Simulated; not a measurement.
The slab is MgO(100), 3x3 primitive surface cells, 3 layers, lowest layer fixed; cell 8.9 x 8.9 Å; about 4 Å thick over its heavy atoms, 18 atoms held. All values below come from PBE-D3(BJ) (plane waves to 420 eV, PAW). k mesh 1 x 1 x 1. The slab states were run without spin polarisation. Slab thickness, cell and mesh are as stated and are not converged limits. Energies are static: no zero-point or thermal part. Relaxed states are local minima reached from one prepared geometry each.

One TMG a cell is brought to MgO(100). Relaxed result near the molecule:

```
atom    x (Å)  y (Å)  z (Å)
------  -----  -----  -----
O(7)    1.492  4.448  5.240
Mg(12)  8.933  5.938  5.224
O(13)   1.487  7.433  5.278
O(19)   4.457  1.476  5.246
Mg(24)  2.946  2.935  5.239
O(25)   4.468  4.456  5.452
Mg(30)  2.944  5.969  5.263
O(31)   4.459  7.435  5.258
Mg(36)  5.954  8.919  5.226
O(37)   7.452  1.470  5.269
Mg(42)  5.986  2.927  5.284
O(43)   7.450  4.451  5.262
Mg(48)  6.000  5.989  5.300
O(49)   7.459  7.444  5.252
Ga(a0)  4.665  4.541  7.526
C(a1)   5.458  2.767  8.034
H(a2)   6.425  2.491  7.581
H(a3)   5.672  2.862  9.110
H(a4)   4.772  1.924  7.900
C(a5)   2.805  4.911  8.164
H(a6)   2.861  4.998  9.260
H(a7)   2.381  5.865  7.807
H(a8)   2.078  4.124  7.928
C(a9)   5.916  6.071  7.930
H(a10)  5.995  6.015  9.027
H(a11)  6.949  5.996  7.562
H(a12)  5.521  7.067  7.696
```

Question: What is the adsorption energy against the free TMG and the slab before, and how much of it is dispersion?

Answer: -1.37 eV (negative: bound); the D3 term gives -0.88 eV of it. Bonds to the surface: O(25)-Ga(a0) 2.09 Å.

Here TMG is trimethylgallium.
